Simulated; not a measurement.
A computed series for YNbN3: pressure series

The parent structure is YNbN3, a hypothetical compound made by putting these elements on the sites of a known structure type (space group R3c, No. 161; a = 5.586 Å, c = 14.045 Å (hexagonal axes); metallic, with a net moment of about 1.8 μB per 10-atom cell).

Cell and atoms are relaxed at each pressure.

Method: PBEsol, scalar-relativistic without spin-orbit coupling.

Notes on the quantities. enthalpy: H = E + PV relative to the base's energy.

```
case                   enthalpy     density  c/a ratio
----------------  -------------  ----------  ---------
base                          –  5.88 g/cm³      2.514
pressure −1 GPa   -0.08 eV/atom  5.84 g/cm³          ?
pressure 0.3 GPa  +0.02 eV/atom  5.89 g/cm³      2.512
pressure 0.7 GPa  +0.06 eV/atom  5.90 g/cm³      2.509
pressure 1.5 GPa  +0.12 eV/atom  5.93 g/cm³      2.503
pressure 3 GPa    +0.23 eV/atom           ?      2.493
pressure 5 GPa    +0.39 eV/atom  6.05 g/cm³          ?
pressure 7.5 GPa  +0.58 eV/atom  6.12 g/cm³      2.462
pressure 10 GPa   +0.77 eV/atom  6.20 g/cm³      2.446
```

Question: Fill in the withheld entries from the trend.

Answer: 
- pressure −1 GPa, c/a ratio: 2.521
- pressure 3 GPa, density: 5.98 g/cm³
- pressure 5 GPa, c/a ratio: 2.479

The magnetic state is the one reached from the starting moments; other magnetic orders may lie lower, and small cells can't hold many antiferromagnetic ones. Load acts through the strain it causes; cell and atoms are relaxed under it. No phonon test of stability was made. Competing high-pressure phases were not computed.
